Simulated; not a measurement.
# 1T (CdI2-type) MgCl2

Method: PBEsol (plane waves, PAW).

Numerical settings: plane-wave cutoff 520 eV, 12×12×6 k mesh (along the axes of the cell as run), Fermi–Dirac smearing 0.01 eV, scalar-relativistic PAW data made under PBE.

Cell (measured lattice):

```
MgCl2
1.0
    3.64100     0.00000     0.00000
   -1.82050     3.15320     0.00000
    0.00000     0.00000     5.92700
Cl Mg
2 1
Cartesian
  0.00000   2.10213   1.36321
  1.82050   1.05106   4.56379
  0.00000   0.00000   0.00000
```

For 1T (CdI2-type) MgCl2, the band gap is 5.37 eV (direct).

Note: cell and atoms aren't relaxed at this level (largest force component 0.03 eV/Å, pressure -0.2 GPa).

Computed values are for the static lattice.

It cost around 14 core-seconds (rough) of CPU time.
